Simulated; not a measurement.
## A computed series for LaMoN3: element substitutions

Base system: LaMoN3 (space group R3c, No. 161; a cell from a computed database, its experimental status unchecked).

LaMoN3 has the trigonal space group R3c, hexagonal axes (No. 161), Pearson symbol hR10. Lattice parameters: a = 5.6503 Å, b = 5.6503 Å, c = 13.7753 Å, α = 90.00°, β = 90.00°, γ = 120.00°. La on 6a is surrounded by 6 N at 2.536–2.611 Å and 6 N at 3.063–3.141 Å. Mo on 6a is surrounded by 3 N at 1.862 Å and 3 N at 2.206 Å (octahedral). N on 18b is coordinated by 1 Mo at 1.862 Å and 1 Mo at 2.206 Å and 2 La at 2.536–2.611 Å and 2 La at 3.063–3.141 Å. (Neighbours: up to the widest gap in distance over summed covalent radii, below 1.35, at either atom; cation-cation and far metal-metal contacts left out.)
(The calculation used a cell of 10 atoms; values per cell refer to that cell.)

Each row replaces one element on all its sites; cell and atoms are relaxed.

Computed with PBEsol (PAW, spin-orbit coupling left out).

Problem. Only one of these keeps a band gap. Which?
A. N → Sb
B. Mo → Ni
C. Mo → W

Solution. C, Mo → W. Computed: N → Sb: zero; Mo → Ni: zero; Mo → W: 0.99 eV

Spin-orbit coupling, missing from the scalar runs, can matter with Sb and W. Whether these cells are dynamically stable was not tested. As relaxed here, LaMoSb3 and LaNiN3 are hypothetical phases, not in the database extracts checked. For LaWN3 in this form, whether it has been made was not checked. Starting moments died away, wholly or in part, for Mo → Ni; another magnetic solution may exist. All final runs are without spin polarisation. LaMoSb3 (to R-3c) and LaNiN3 (to R3m) changed shape or symmetry markedly on relaxing and may have left the parent's structure type. LaMoSb3 has a high density of states at the Fermi level and may be magnetic at this level. The zero or small gap of LaMoSb3 can change with the level of theory.
